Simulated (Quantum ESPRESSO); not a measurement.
Worked example: self-consistent single point of In (I4/mmm, 1 atom in the cell) in Quantum ESPRESSO

Computed with PBE, GBRV 1.5 ultrasoft (PBE) pseudopotentials (plane waves; Quantum ESPRESSO 7.5).

Input:

```fortran
&CONTROL
 calculation = 'scf',
 outdir = './out',
 pseudo_dir = './',
 tprnfor = .true.,
 tstress = .true.,
/
&SYSTEM
 ibrav = 7,
 A = 3.21057800,
 C = 4.91101400,
 nat = 1,
 ntyp = 1,
 ecutwfc = 40,
 ecutrho = 200,
 occupations = 'smearing',
 smearing = 'fd',
 degauss = 0.0073499,
/
&ELECTRONS
 conv_thr = 1.0d-10,
 mixing_beta = 0.3,
/
ATOMIC_SPECIES
In   114.8180  in_pbe_v1.4.uspp.F.UPF
ATOMIC_POSITIONS {angstrom}
In    0.00000000    0.00000000    0.00000000
K_POINTS {automatic}
19 19 19  0 0 0
```

The program printed (abridged):

```
     G-vector sticks info
     --------------------
     sticks:   dense  smooth     PW     G-vecs:    dense   smooth      PW
     Sum         533     435    147                 8137     5891    1119

     bravais-lattice index     =            7
     lattice parameter (alat)  =       6.0671  a.u.
     unit-cell volume          =     170.8064 (a.u.)^3
     number of atoms/cell      =            1
     number of atomic types    =            1
     number of electrons       =        13.00
     number of Kohn-Sham states=           11
     kinetic-energy cutoff     =      40.0000  Ry
     charge density cutoff     =     200.0000  Ry
     scf convergence threshold =      1.0E-10
     mixing beta               =       0.3000
     number of iterations used =            8  plain     mixing
     Exchange-correlation=  SLA  PW   PBX  PBC
                           (   1   4   3   4   0   0   0)

     crystal axes: (cart. coord. in units of alat)
               a(1) = (   0.500000  -0.500000   0.764818 )
               a(2) = (   0.500000   0.500000   0.764818 )
               a(3) = (  -0.500000  -0.500000   0.764818 )

     reciprocal axes: (cart. coord. in units 2 pi/alat)
               b(1) = (  1.000000 -1.000000  0.000000 )
               b(2) = (  0.000000  1.000000  0.653751 )
               b(3) = ( -1.000000  0.000000  0.653751 )

     ./in_pbe_v1.4.uspp.F.UPF
     Pseudo is Ultrasoft + core correction, Zval = 13.0
     Using radial grid of  889 points,  6 beta functions with:
     Q(r) pseudized with  6 coefficients,  rinner =    1.400   1.400   1.400
                                                       1.400   1.400

     atomic species   valence    mass     pseudopotential
     In               13.00   114.81800     In( 1.00)

     16 Sym. Ops., with inversion, found

   Cartesian axes

     site n.     atom                  positions (alat units)
         1        In     tau(   1) = (   0.0000000   0.0000000   0.0000000  )

     number of k points=   550  Fermi-Dirac smearing, width (Ry)=  0.0073

     Number of k-points >= 100: set verbosity='high' to print them.

     Dense  grid:     8137 G-vectors     FFT dimensions: (  30,  30,  30)

     Smooth grid:     5891 G-vectors     FFT dimensions: (  25,  25,  25)

     Initial potential from superposition of free atoms

     starting charge      11.5000, renormalised to      13.0000

     Self-consistent Calculation

     iteration #  1     ecut=    40.00 Ry     beta= 0.30
     Davidson diagonalization with overlap
     ethr =  1.00E-02,  avg # of iterations =  5.3

     total energy              =    -132.98047050 Ry
     estimated scf accuracy    <       4.17399528 Ry

     iteration #  2     ecut=    40.00 Ry     beta= 0.30
     Davidson diagonalization with overlap
     ethr =  1.00E-02,  avg # of iterations =  2.0

     total energy              =    -133.44593062 Ry
     estimated scf accuracy    <       0.21913029 Ry

     iteration #  3     ecut=    40.00 Ry     beta= 0.30
     Davidson diagonalization with overlap
     ethr =  1.69E-03,  avg # of iterations =  2.0

     total energy              =    -133.47280716 Ry
     estimated scf accuracy    <       0.01595307 Ry

   [... 5 blocks of this kind left out ...]

     iteration #  9     ecut=    40.00 Ry     beta= 0.30
     Davidson diagonalization with overlap
     ethr =  8.56E-10,  avg # of iterations =  2.0

     total energy              =    -133.47463200 Ry
     estimated scf accuracy    <          5.5E-10 Ry

     iteration # 10     ecut=    40.00 Ry     beta= 0.30
     Davidson diagonalization with overlap
     ethr =  4.26E-12,  avg # of iterations =  3.2

     End of self-consistent calculation

     Number of k-points >= 100: set verbosity='high' to print the bands.

     the Fermi energy is    10.7427 ev

!    total energy              =    -133.47463207 Ry
     estimated scf accuracy    <          2.2E-11 Ry
     smearing contrib. (-TS)   =      -0.00104864 Ry
     internal energy E=F+TS    =    -133.47358343 Ry

     The total energy is F=E-TS. E is the sum of the following terms:
     one-electron contribution =     -37.85352686 Ry
     hartree contribution      =      30.13405992 Ry
     xc contribution           =     -37.79203307 Ry
     ewald contribution        =     -87.96208343 Ry

     convergence has been achieved in  10 iterations

     Forces acting on atoms (cartesian axes, Ry/au):

     atom    1 type  1   force =     0.00000000    0.00000000    0.00000000

     Total force =     0.000000     Total SCF correction =     0.000000

          total   stress  (Ry/bohr**3)                   (kbar)     P=       24.86
   0.00017166  -0.00000000   0.00000000           25.25       -0.00        0.00
   0.00000000   0.00017166  -0.00000000            0.00       25.25       -0.00
   0.00000000  -0.00000000   0.00016371            0.00       -0.00       24.08

   JOB DONE.
```

The run converged in 10 iterations.

The starting cell comes from a database of computed structures (which also holds hypothetical and non-ambient phases and stackings), without a prior relaxation at this level. Its lattice was rescaled by a random factor within 2.5 % of one.

Cost on one core of a shared machine: roughly 30 s.
